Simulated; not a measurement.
Defect migration in zinc-blende ZnTe: interstitial Te, charge state -2. Method: PBE, PAW (plane waves to 420 eV).

64-site cell at the relaxed PBE lattice, one k-point at (0.250, 0.250, 0.250), smearing 0.01 eV, spin-restricted, no finite-size correction. Static, classical nuclei. Spin-orbit coupling is left out. The charge state is imposed; whether it is stable for some Fermi level was not computed. Sites that were not tried may lie lower. The start lies 0.062 eV above the lowest site run (PBE).

Barriers: single points on a 2×2×2 k-point mesh shifted by half a step at the bands' geometries (they differ from the bands' own by up to 0.09 eV, and are uncertain by about as much).

The step: a concerted move, in which Te travels most; the atom moves 1.57 Å along (0.19, -0.12, -0.12) of the unit cell; the moving atom starts with neighbours 3 Zn at 2.60, Zn at 2.64 Å and ends with Te at 3.14; Zn at 2.57, Zn at 2.59, Zn at 2.65 Å.

### Question
What migration barrier of this step does PBE, PAW give?

### Answer
0.067 eV forward and 0.12 eV backward. At the saddle the moving atom has neighbours Te at 3.27; Zn at 2.56, 2 Zn at 2.64, Zn at 2.72 Å. The saddle point's order was not checked.
